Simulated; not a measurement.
**Effect of pressure 30 GPa on hypothetical fluorite HfGe2**

Start from HfGe2 in the fluorite structure (space group Fm-3m, No. 225; a = 6.357 Å; a hypothetical phase, not in the database extracts checked).

Perturbation: a hydrostatic pressure of 30 GPa.

Calculations: PBEsol (PAW, spin-orbit coupling left out), earlier PAW set. Γ-centred 13×13×13 mesh, Fermi–Dirac width 0.05 eV.

The density goes up by 2.09 g/cm³ to 10.46 g/cm³ and the lattice parameter a falls by 0.455 Å (6.357 Å → 5.902 Å). The enthalpy H = E + PV relative to the base's energy comes out as +3.54 eV/atom and the band gap remains zero.

Load acts through the strain it causes; cell and atoms are relaxed under it. Stability against distortions was not tested. Competing high-pressure phases were not computed. All final runs are without spin polarisation.
